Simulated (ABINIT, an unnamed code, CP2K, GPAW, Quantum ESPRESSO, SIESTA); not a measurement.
**One structure in several programs: Zn₂GeS₃ (P3m1, 6 atoms in the cell)**

Self-consistent single point.

```
Zn2GeS3
1.0
    3.85802     0.00000     0.00000
   -1.92901     3.34114     0.00000
    0.00000     0.00000    10.53289
Zn Ge S
2 1 3
Direct
  0.66667   0.33333   0.35154
  0.33333   0.66667   0.64820
  0.00000   0.00000   0.99998
  0.00000   0.00000   0.28468
  0.66667   0.33333   0.58446
  0.33333   0.66667   0.88114
```

All programs got the same cell, k-point mesh and kind of occupations (some realise fixed ones as a very narrow smearing) (in the unnamed code's words: kpoints.mp_grid.grid = 9 9 3; scf.occupations.method = fixed); potentials, basis and cutoffs are each program's usual ones.

| code | model | pressure (GPa) | largest force (eV/Å) | gap on the mesh (eV) | k-points | cutoff |
|---|---|---|---|---|---|---|
| unnamed code | PBEsol, PAW files made with PBE | -2.78 | 0.090 | 1.079 | 31 | 30.9 Ry |
| ABINIT | PBEsol, PAW (JTH v2.0 PBE PAW, files made for PBE) | -2.78 | 0.094 | 1.079 | 31 | 30 Ha |
| GPAW | PBEsol, GPAW PAW datasets PBEsol (made by gpaw-setup) | -2.75 | 0.074 | 1.072 | 31 | 800 eV |
| CP2K | PBEsol, GPW, DZVP-MOLOPT-SR-GTH basis, GTH-PBE potentials (GTH_POTENTIALS) | -2.05 | 0.221 | 1.039 | 122 | grid 600 Ry |
| Quantum ESPRESSO | PBEsol, PSlibrary ultrasoft (PBE) pseudopotentials | -3.02 | 0.116 | 1.038 | 31 | 50 Ry |
| SIESTA | GGA PBEsol, numerical atomic orbitals DZP, PseudoDojo PBEsol standard norm-conserving potentials (rewritten from UPF to PSML) | -3.45 | 0.427 | 1.137 | 122 | grid 300 Ry |

Size of the force on each atom (eV/Å): Sizes of forces hide their directions.

| code | Zn1 | Zn2 | Ge3 | S4 | S5 | S6 |
|---|---|---|---|---|---|---|
| unnamed code | 0.059 | 0.001 | 0.080 | 0.090 | 0.033 | 0.036 |
| ABINIT | 0.060 | 0.000 | 0.069 | 0.094 | 0.033 | 0.051 |
| GPAW | 0.065 | 0.007 | 0.062 | 0.074 | 0.041 | 0.039 |
| CP2K | 0.204 | 0.078 | 0.070 | 0.088 | 0.060 | 0.221 |
| Quantum ESPRESSO | 0.065 | 0.004 | 0.008 | 0.092 | 0.038 | 0.116 |
| SIESTA | 0.287 | 0.004 | 0.368 | 0.048 | 0.170 | 0.427 |

Gaps are read on the mesh. Another mesh or the band path gives a smaller gap, so these values are not converged in the mesh.

The spread over the programs that give each value: pressure within 1.40 GPa; largest force within 0.353 eV/Å; gap on the mesh within 0.099 eV.

The starting cell comes from a database of computed structures (which also holds hypothetical and non-ambient phases and stackings), without a prior relaxation at this level. On the unnamed code's run: Another mesh or the band path of this cell gives a smaller gap, so this value is not converged in the mesh.

Why do the programs differ, and what cannot be compared?

Differences of this kind can come from the potentials, where these differ, and from what each basis and cutoff leave unconverged. The valence holds different numbers of electrons (unnamed code 56, ABINIT 56, GPAW 46, CP2K 46, Quantum ESPRESSO 46, SIESTA 72). The zero of total energies and Fermi levels follows the potentials and each program's conventions, so they are not compared here. CP2K and SIESTA use small atom-centred bases, whose incompleteness enters pressures, forces and empty levels differently from a plane-wave cutoff. The unnamed code's pressure is given at a fixed set of plane waves, as the other plane-wave codes print theirs; with its correction for the finite basis it is -2.73 GPa. The programs reduce the same mesh by symmetry to different extents, which changes the work and not the result. In the force vectors, CP2K (by 0.176) and SIESTA (by 0.434) lie more than 0.08 eV/Å from the median of the plane-wave programs.

Left out of this page: FLEUR (with a known weakness of the program).

Keys are those of the unnamed code.
